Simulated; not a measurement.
## SiC (zinc blende, 3C), cut as sphere centred on an atom, 147 atoms under the ending, 1.43 nm across, dimers on {100} faces

Calculation: PBE (plane waves to 420 eV, PAW).

k-points: zone centre alone; occupations: Fermi-Dirac, 0.020 eV; spin polarisation not allowed. Spin-orbit coupling is left out. The ending is hydrogen (C68H76Si79 in all).

 The relaxation kept the symmetry of its start, so a lower minimum of less symmetry isn't excluded.

Levels round the gap, from the highest filled one. The participation number counts the atoms that a level spreads over, the last column its weight on the outer atoms and the ending.

```tsv
level	E (eV)	participation number	weight
filled, level 325	-0.22	140	0.57
filled, level 326	-0.22	140	0.57
filled, level 327	-0.22	140	0.57
filled, level 328	-0.15	137	0.61
filled, level 329	-0.15	137	0.61
filled, level 330	-0.15	137	0.61
filled, level 331	0.00	98	0.73
filled, level 332	0.00	98	0.73
empty, level 333	2.96	114	0.36
empty, level 334	2.96	114	0.36
empty, level 335	2.96	114	0.36
empty, level 336	3.45	180	0.57
empty, level 337	3.52	185	0.61
empty, level 338	3.52	185	0.61
empty, level 339	3.53	119	0.84
empty, level 340	3.76	171	0.68
```
